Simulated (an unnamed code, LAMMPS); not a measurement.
## Pair distribution: Nanocrystalline Si, 4 randomly turned grains in a cube of 3.28 nm, 1674 atoms

Cell 32.50 × 32.50 × 32.50 Å, Si1674, 1674 atoms. Prepared with modified Tersoff potential of Kumagai et al. (Si.tersoff.mod) run with LAMMPS: 60 ps at 1200 K and cooling over 30 ps at zero pressure, scaled to the PBE lattice parameter, minimised. 

All values below come from PBE, support functions at accuracy medium on the grid of 420 eV (PAW; the unnamed code).

Geometry partly relaxed: the largest remaining force component is 0.477 eV/Å.

(r (Å), g(r)): (1.850, 0.000); (1.950, 0.000); (2.050, 0.000); (2.150, 0.000); (2.250, 0.227); (2.350, 8.51); (2.450, 2.52); (2.550, 0.276); (2.650, 0.044); (2.750, 0.026); (2.850, 0.022); (2.950, 0.025); (3.050, 0.036); (3.150, 0.083); (3.250, 0.118); (3.350, 0.240); (3.450, 0.470); (3.550, 0.772); (3.650, 1.27); (3.750, 2.16); (3.850, 3.32); (3.950, 2.54); (4.050, 1.49); (4.150, 0.963); (4.250, 0.858); (4.350, 0.988); (4.450, 1.49); (4.550, 1.62); (4.650, 1.24); (4.750, 0.797); (4.850, 0.543); (4.950, 0.512); (5.050, 0.444); (5.150, 0.488); (5.250, 0.580); (5.350, 0.728); (5.450, 0.844); (5.550, 0.783); (5.650, 0.861); (5.750, 0.947); (5.850, 1.18); (5.950, 1.43); (6.050, 1.09); (6.150, 0.785); (6.250, 0.661); (6.350, 0.676); (6.450, 0.799); (6.550, 1.16); (6.650, 1.46); (6.750, 1.48); (6.850, 1.25); (6.950, 1.18)

### Question
What do the first shell and the bonding look like?

### Answer

- coordination (neighbours within 2.810 Å) = 1.1 % 3-fold, 96.3 % 4-fold, 2.6 % 5-fold
- Si-Si bonds, mean ± spread = 2.381 ± 0.055 Å
- bond angles, mean ± spread = 109.1° ± 10.0°
